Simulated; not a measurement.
zinc blende GaAs, (111) cell, strained to GaP (held in plane at the lattice of GaP): strain -4.16 and -4.16 % in plane, +1.83 % along the normal after relaxing.

```
CELL_PARAMETERS angstrom
      3.89351     0.00000     0.00000
     -1.94675     3.37188     0.00000
      0.00000     0.00000    10.13387
ATOMIC_POSITIONS crystal
  Ga 0.00000 0.00000 0.00283
  As 0.00000 0.00000 0.24717
  Ga 0.33333 0.66667 0.33616
  As 0.33333 0.66667 0.58050
  Ga 0.66667 0.33333 0.66950
  As 0.66667 0.33333 0.91384
```

Methods: PBE (plane waves to 420 eV, PAW); r2SCAN (plane waves to 500 eV, PAW); PBE with spin-orbit coupling (plane waves to 420 eV, PAW); HSE06 (plane waves to 420 eV, PAW); HSE06 with spin-orbit coupling (plane waves to 420 eV, PAW). Geometries and values that name no level are of the first. Values not marked SOC have no spin–orbit coupling; PBE gaps are too small against experiment. Its k-point mesh 9×9×3, Fermi–Dirac width 0.01 eV. HSE06 ran on meshes of its own (6×6×2); its edges and gaps are taken over the mesh and over extra points off it, mostly where PBE has its edges.

All levels ran on one geometry.

```
level       mesh  gap (eV)  valence edge over the mean potential (eV)  conduction edge (eV)
---------  -----  --------  -----------------------------------------  --------------------
PBE        9×9×3      0.34                                       2.26                  2.60
r2SCAN     9×9×3      0.81                                       2.02                  2.83
HSE06      6×6×2         …                                          …                     …
PBE+SOC    9×9×3      0.23                                       2.37                  2.60
HSE06+SOC  6×6×2         …                                          …                     …
```

Some entries are withheld; supply them.


- HSE06, gap (eV): 1.20
- HSE06, valence edge over the mean potential (eV): 1.86
- HSE06, conduction edge (eV): 3.06
- HSE06+SOC, gap (eV): 1.08
- HSE06+SOC, valence edge over the mean potential (eV): 1.98
- HSE06+SOC, conduction edge (eV): 3.06
